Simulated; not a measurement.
A hypothetical phase is included: elements placed on a structure type, which no database files for this compound.

By PBEsol, the system below comes out a metal.

Number of open channels of spin up (antiferromagnetic order, site moments ±1.7 μB, which the run reached from a ferromagnetic start) at the Fermi level over the two-dimensional zone of Cr (Fd-3m, diamond, 2 atoms a cell, 15.5 Å³ an atom, 9 GPa at this level), current along the normal of (111), in fractions of the in-plane reciprocal vectors; no spin-orbit coupling.

Computed with PBEsol (plane waves, PAW).

```
|555595555555955555005555555005|
|555999555555999555005555555500|
|599995500000055999955550000555|
|559955000000000559955555000555|
|555550000000000005555555000055|
|555000000000000000005555550555|
|555000000000000000000055555555|
|555000000000000000000005555555|
|555000000000000000000000555000|
|599500000000599500000000599500|
|559950000000955559000000059955|
|555995000000555555500000059955|
|555995000000095555900000005995|
|555599500000009555900000005995|
|500055500000000000000000000055|
|555555550000000000000000000055|
|555555555000000000000000000055|
|555555555500000000000000000055|
|555000055555550000000000005555|
|555500055555995500000000055995|
|555500005555999955000000559999|
|505555055550559999500000599995|
|550055555550055555955555559555|
|555555555555555555555555555555|
```
Scale: ten equal steps from 0 (start of '0') to 2 (end of '9'), in the order '0123456789'; x runs from -0.500 to 0.467, y from -0.500 (bottom) to 0.467 (top).

### Question
The cell's area is 10.79 Å². Estimate the mean number of channels and the conductance per area of one spin.

### Answer
Mean 0.65 channels, 46 % of the zone closed; G/A = 3.874 × 10⁻⁵ S × 0.65 / 10.79 Å² = 0.23 × 10¹⁵ S/m².
